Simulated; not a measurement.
## Bare Ru wire along [0001], 31 atoms a period

Calculation: PBE (plane waves to 420 eV, PAW). Mesh 1×1×14. No spin polarisation, so a magnetic state wasn't tested. Isolated but for its images some 11 Å away. An idealised model, cut from the bulk lattice. Symmetry and one short period hold its shape; lower forms weren't sought. Buckling under compression is shut out by symmetry and the short period.

```
Property                                                       Result
-----------------------------------------------  --------------------
period along the axis (31 atoms)                              4.212 Å
largest distance between nuclei across the axis               10.41 Å
energy over the bulk Ru                                +1037 meV/atom
PBE gap                                          none (under 0.01 eV)
work function (PBE)                                           4.20 eV
axial stiffness dF/dε                                          387 nN
```

```xyz
31
Lattice="22.0000 0.0000 0.0000 0.0000 20.5000 0.0000 0.0000 0.0000 4.2118" Properties=species:S:1:pos:R:3 pbc="T T T"
Ru     5.7926    10.4086     0.0000
Ru     6.9875     7.9333     0.0000
Ru     6.9360     9.4755     2.1059
Ru     7.0793    12.5136     0.0000
Ru     8.5336     5.6610     0.0000
Ru     8.2972     7.1178     2.1059
Ru     8.3060    10.2095     0.0000
Ru     8.3050    11.8060     2.1059
Ru     8.2589    14.6804     0.0000
Ru     9.6179     7.9371     0.0000
Ru     9.6567     9.4744     2.1059
Ru     9.6881    12.6033     0.0000
Ru     9.6388    14.1569     2.1059
Ru    11.0000     5.7228     0.0000
Ru    11.0000     7.1381     2.1059
Ru    11.0000    10.2500     0.0000
Ru    11.0000    11.8011     2.1059
Ru    11.0000    14.8833     0.0000
Ru    12.3821     7.9371     0.0000
Ru    12.3433     9.4744     2.1059
Ru    12.3119    12.6033     0.0000
Ru    12.3612    14.1569     2.1059
Ru    13.4664     5.6610     0.0000
Ru    13.7028     7.1178     2.1059
Ru    13.6940    10.2095     0.0000
Ru    13.6950    11.8060     2.1059
Ru    13.7411    14.6804     0.0000
Ru    15.0125     7.9333     0.0000
Ru    15.0640     9.4755     2.1059
Ru    14.9207    12.5136     0.0000
Ru    16.2074    10.4086     0.0000
```
